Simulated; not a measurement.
Consider the following.

Host crystal: wurtzite ZnO, with a band gap (PBE, scalar-relativistic without spin-orbit coupling).

End structure of Cl on a O site (surface) in a 2x2 cell of the 1x1 (10-10) surface of wurtzite ZnO (cut with top plane O + Zn):

```xyz
64
Lattice="6.5590 0.0000 0.0000 0.0000 10.5876 0.0000 0.0000 0.0000 28.5000" Properties=species:S:1:pos:R:3 pbc="T T T"
O      1.6397     1.9980     9.5337
O      1.6397     7.2918     9.5337
O      4.9192     1.9980     9.5337
O      4.9192     7.2918     9.5337
Zn     1.6397     5.4592     9.8703
Zn     1.6397    10.7530     9.8703
Zn     4.9192     5.4592     9.8703
Zn     4.9192    10.7530     9.8703
O     -0.0001     4.6179    10.4954
O      0.0001     9.9106    10.4870
O      3.2796     4.6179    10.4954
O      3.2794     9.9106    10.4870
Zn     0.0000     2.6193    10.3425
Zn     0.0000     7.9131    10.3425
Zn     3.2795     2.6193    10.3425
Zn     3.2795     7.9131    10.3425
O      0.0016     1.9715    12.3487
O     -0.0007     7.2638    12.3523
O      3.2779     1.9715    12.3487
O      3.2802     7.2638    12.3523
Zn     0.0012     5.2757    12.4382
Zn     0.0007    10.5675    12.4324
Zn     3.2783     5.2757    12.4382
Zn     3.2788    10.5675    12.4324
O      1.6397     4.6113    13.3605
O      1.6397     9.9091    13.3448
O      4.9192     4.6118    13.3611
O      4.9192     9.9041    13.3393
Zn     1.6397     2.5987    13.2608
Zn     1.6397     7.9002    13.2571
Zn     4.9192     2.5988    13.2521
Zn     4.9192     7.8942    13.2638
O      1.6397     1.9814    15.2093
O      1.6397     7.2732    15.2030
O      4.9192     1.9870    15.1968
O      4.9192     7.2588    15.2145
Zn     1.6397     5.2762    15.2386
Zn     1.6397    10.5544    15.2427
Zn     4.9192     5.2578    15.2389
Zn     4.9192    10.5602    15.2298
O      0.0158     4.6359    16.2419
O     -0.0052     9.9355    16.1875
O      3.2637     4.6359    16.2419
O      3.2847     9.9355    16.1875
Zn    -0.0021     2.6323    16.0768
Zn     0.0013     7.9515    16.0743
Zn     3.2816     2.6323    16.0768
Zn     3.2782     7.9515    16.0743
O     -0.0457     1.9985    18.0648
O      0.0229     7.3017    18.0831
O      3.3251     1.9985    18.0648
O      3.2566     7.3017    18.0831
Zn    -0.1275     5.3507    18.0811
Zn    -0.0417    10.5561    18.1408
Zn     3.4070     5.3507    18.0811
Zn     3.3212    10.5561    18.1408
Cl     1.6397     4.6171    19.6919
O      1.6397    10.0607    18.9915
O      4.9192     4.6943    19.0779
O      4.9192     9.9573    19.0434
Zn     1.6397     2.4799    18.7441
Zn     1.6397     8.2146    18.6857
Zn     4.9192     2.8528    18.7364
Zn     4.9192     8.1253    18.7038
```

Model: 64-atom slab, 9.4 Å thick at the start (thin: gaps and levels are the slab's own), 3x2x1 mesh, Fermi-Dirac 0.01 eV, dipole correction, 12 atoms held, the rest relaxed; held to the start's symmetry, so lower structures may exist; spin-polarised, no spin-orbit, no U. The slab shows no gap over 0.04 eV on its mesh. The starting moment vanished.

Problem. Estimate the change of the step from the bottom to the top vacuum level, against the clean slab that the program with PBE returns for this input.

Solution. -0.55 eV

Problem. What formation energy against ½ Cl2(g), ½ O2(g) does PBE give?

Solution. 101 kJ/mol
